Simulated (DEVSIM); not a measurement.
System: GaP p-i-n diode, at 250 K.

Layer 1 from the left is GaP, thickness (μm) 0.540, Na (cm⁻³) 1.5e18, τn (s) 1.6e-6, τp (s) 1.6e-6. Layer 2 from the left is GaP, thickness (μm) 1.50, Nd (cm⁻³) 4.8e12, τn (s) 1.6e-6, τp (s) 1.6e-6. Layer 3 from the left is GaP, thickness (μm) 0.490, Nd (cm⁻³) 2e18, τn (s) 1.6e-6, τp (s) 1.6e-6.

Left contact: ohmic. Right contact: ohmic. Voltage is applied to the left contact. Recombination: SRH at mid-gap, radiative, Auger. Mobility is μmin + (μ − μmin)/(1 + (N/Nref)^α).

This is a model device: material constants are rounded textbook-type values typed into the input, and sizes, dopings and lifetimes were drawn at random. Values at 300 K; Nc and Nv go as T^1.5, mobilities as T to minus their exponent, the gap by Varshni's rule with the affinity fixed.

GaP: gap (eV) 2.26, affinity (eV) 3.8, permittivity 11.1, Nc (cm⁻³) 1.8e19, Nv (cm⁻³) 1.9e19, μn (cm²/Vs) 250, μp (cm²/Vs) 150, μn,min 10, μp,min 10, Nref,n 4.4e18, Nref,p 1e18, αn 0.8, αp 0.85, T exponent of μn 1.6, T exponent of μp 1.98, B (cm³/s) 1e-13, Cn (cm⁶/s) 1e-30, Cp (cm⁶/s) 1e-30, Varshni α (eV/K) 0.00058, Varshni β (K) 372.

Model (solved in DEVSIM): 1D drift-diffusion, Boltzmann statistics, complete ionisation; no tunnelling, impact ionisation, image-force lowering or self-heating.

### Question
What does the simulation give for the dark forward voltage at 1 A/cm², the dark forward voltage at 100 A/cm²?

### Answer
dark forward voltage at 1 A/cm² 1.960 V; dark forward voltage at 100 A/cm² 2.063 V.
